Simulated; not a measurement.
**BN, response to strain**

The reference is BN in the zinc blende structure (space group F-43m, No. 216; a = 3.6097 Å). Axes: x, y, z lie along the cube axes.

Strains are applied to the cell and any free atomic positions relax.

Computed with r2SCAN/PAW, no spin-orbit coupling.

Notes on the quantities. pressure: mean of the normal stresses, compression positive.

| change | smallest direct gap | band gap | pressure | volume per atom |
|---|---|---|---|---|
| base | 9.59 eV | 5.00 eV | 0.00 GPa | 5.88 Å³ |
| uniaxial strain ε_zz = +0.50 % | 9.53 eV | 4.95 eV | -1.93 GPa | 5.91 Å³ |
| uniaxial strain ε_zz = +1.00 % | … | … | … | 5.94 Å³ |
| uniaxial strain ε_zz = +1.50 % | 9.43 eV | 4.85 eV | -5.68 GPa | 5.97 Å³ |
| uniaxial strain ε_zz = +2.00 % | 9.38 eV | 4.80 eV | -7.48 GPa | 6.00 Å³ |
| uniaxial strain ε_zz = +2.50 % | 9.32 eV | 4.75 eV | -9.25 GPa | 6.03 Å³ |
| uniaxial strain ε_zz = +3.00 % | 9.27 eV | 4.70 eV | -10.97 GPa | 6.06 Å³ |

Complete the table.


- uniaxial strain ε_zz = +1.00 %, smallest direct gap: 9.48 eV
- uniaxial strain ε_zz = +1.00 %, band gap: 4.90 eV
- uniaxial strain ε_zz = +1.00 %, pressure: -3.83 GPa

Gaps are Kohn–Sham eigenvalue differences; semilocal functionals usually give less than the measured gap. Whether these cells are dynamically stable was not tested.
